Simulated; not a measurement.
# One base run on HgI (I4/mmm, 4 atoms in the cell) and variants with one or two settings moved

```
CELL_PARAMETERS angstrom
     -2.50961     2.50961     5.82639
      2.50961    -2.50961     5.82639
      2.50961     2.50961    -5.82639
ATOMIC_POSITIONS crystal
  Hg 0.88844 0.88844 0.00000
  Hg 0.11156 0.11156 0.00000
  I  0.65442 0.65442 0.00000
  I  0.34558 0.34558 0.00000
```

Base run A: PBE0, default PAW files made with PBE, self-consistent single point.

Its settings: basis.ecutwfc = 420 eV; kpoints.mp_grid.grid = 4 4 4; kpoints.mp_grid.shift = 0.5 0.5 0.5; hamiltonian.xc = pbe0; hamiltonian.pseudopotentials = {kind: paw} (the program's default PAW files); scf.occupations.method = fixed.

The starting cell comes from a database of computed structures (which also holds hypothetical and non-ambient phases and stackings), without a prior relaxation at this level. Its lattice was rescaled by a random factor within 2.5 % of one. Spin-orbit coupling is off. The program's pressure includes its estimate of the finite-basis (Pulay) stress. Another mesh or the band path of this cell gives a smaller gap, so this value is not converged in the mesh.

ΔF is the free energy per atom less that of run A. A dash stands where there is no value to compare (another energy zero or no entropy term, no result, no spin, no clean gap, or a mesh too coarse for one). Absolute energies have different zeros for different potentials, functionals, Hubbard and dispersion terms and are not compared across them.

Runs D sample the zone with one or two k-points, far too few for so small a cell.

Runs:
- B: hamiltonian.xc: pbe0 → pbesol [PBEsol]
- C: hamiltonian.xc: pbe0 → hse06 [HSE06]
- D: kpoints.mp_grid.grid: 4 4 4 → 1 1 1; kpoints.mp_grid.shift: 0.5 0.5 0.5 → default
- E: scf.convergence.dr2_threshold: default (1e-07 eV) → 0.0001 eV
- F: scf.mixing.algorithm: default (the program chose MSR1) → anderson; scf.mixing.beta: default → 0.7
- G: scf.mixing.preconditioner: default (the program chose none) → kerker_dos
- H: scf.exx.singularity: default → regularized

```json
[
 {"run": "A", "ΔF (meV/atom)": "0.00", "pressure (GPa)": "0.91", "largest force (eV/Å)": "0.100", "gap on the mesh (eV)": "3.589", "k-points": "11"},
 {"run": "B", "ΔF (meV/atom)": "–", "pressure (GPa)": "-0.58", "largest force (eV/Å)": "0.099", "gap on the mesh (eV)": "1.967", "k-points": "11"},
 {"run": "C", "ΔF (meV/atom)": "–", "pressure (GPa)": "0.98", "largest force (eV/Å)": "0.097", "gap on the mesh (eV)": "2.935", "k-points": "11"},
 {"run": "D", "ΔF (meV/atom)": "-439.5", "pressure (GPa)": "-1.82", "largest force (eV/Å)": "0.931", "gap on the mesh (eV)": "6.046", "k-points": "1"},
 {"run": "E", "ΔF (meV/atom)": "0.00", "pressure (GPa)": "0.91", "largest force (eV/Å)": "0.100", "gap on the mesh (eV)": "3.589", "k-points": "11"},
 {"run": "F", "ΔF (meV/atom)": "0.00", "pressure (GPa)": "0.91", "largest force (eV/Å)": "0.100", "gap on the mesh (eV)": "3.589", "k-points": "11"},
 {"run": "G", "ΔF (meV/atom)": "0.00", "pressure (GPa)": "0.91", "largest force (eV/Å)": "0.100", "gap on the mesh (eV)": "3.589", "k-points": "11"},
 {"run": "H", "ΔF (meV/atom)": "–", "pressure (GPa)": "0.87", "largest force (eV/Å)": "0.100", "gap on the mesh (eV)": "3.607", "k-points": "11"}
]
```

Run H against A: The pressure moves little (0.91 to 0.87 GPa), the largest force stays at 0.100 eV/Å and the gap on the mesh goes from 3.589 to 3.607 eV.

Run D against A: The free energy falls by 439 meV/atom, the pressure goes from 0.91 to -1.82 GPa, the largest force goes from 0.100 to 0.931 eV/Å and the gap on the mesh goes from 3.589 to 6.046 eV.

Run B against A: The pressure goes from 0.91 to -0.58 GPa, the largest force hardly changes (0.100 to 0.099 eV/Å) and the gap on the mesh goes from 3.589 to 1.967 eV.

Keys are those of the program.
